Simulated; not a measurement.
Some atoms of an NVE trajectory of NiSi2 (fluorite type), cell Si64Ni32, with the crystal as the starting point [in the run: it stayed crystalline; mean temperature 1184 K (target 1170 K); density 4.46 g/cm³, volume +8 % from the start crystal's]; time step 2.0 fs, velocity Verlet. Level of theory: PBE (plane waves, PAW). On the run's last frame a denser k-mesh moved the forces by 0.045 eV/Å rms, the static pressure by -0.38 GPa and the free energy by -4 meV/atom, which is about how far such values are converged.

| atom | mass (u) | x y z (Å) | v (Å/fs) | F (eV/Å) |
|---|---|---|---|---|
| Si1 | 28.085 | 1.21613 3.85801 4.46927 | 0.005104 -0.003907 -0.001217 | -0.3080 0.4240 -0.0215 |
| Si8 | 28.085 | 3.93601 3.99065 4.26577 | -0.005520 -0.005030 0.006996 | 0.2366 -0.4609 1.5991 |
| Ni47 | 58.693 | 2.48756 5.22038 8.59403 | -0.001543 0.001799 0.001012 | -1.3387 1.8664 -0.4703 |
| Si74 | 28.085 | 6.46443 6.78869 4.29183 | -0.002605 -0.007205 -0.011630 | 1.0735 -0.3434 0.1915 |
| Si78 | 28.085 | 9.69453 6.73410 1.57040 | -0.001520 -0.000603 -0.013585 | -1.5002 -0.9765 -1.4284 |
| Ni95 | 58.693 | 7.97167 5.17191 8.67364 | 0.003625 -0.000248 -0.008022 | 2.5506 0.5091 -3.0096 |

Question: Give their positions one step later.

Answer: x' = x + vΔt + FΔt²/(2m), with 1 eV/(Å·u) = 0.0096485 Å/fs².
```json
[
 {"atom": "Si1", "x' y' z' (Å)": "1.22613 3.85049 4.46682"},
 {"atom": "Si8", "x' y' z' (Å)": "3.92513 3.98028 4.28086"},
 {"atom": "Ni47", "x' y' z' (Å)": "2.48404 5.22460 8.59590"},
 {"atom": "Si74", "x' y' z' (Å)": "6.45996 6.77405 4.26870"},
 {"atom": "Si78", "x' y' z' (Å)": "9.69046 6.73222 1.54225"},
 {"atom": "Ni95", "x' y' z' (Å)": "7.97976 5.17158 8.65661"}
]
```
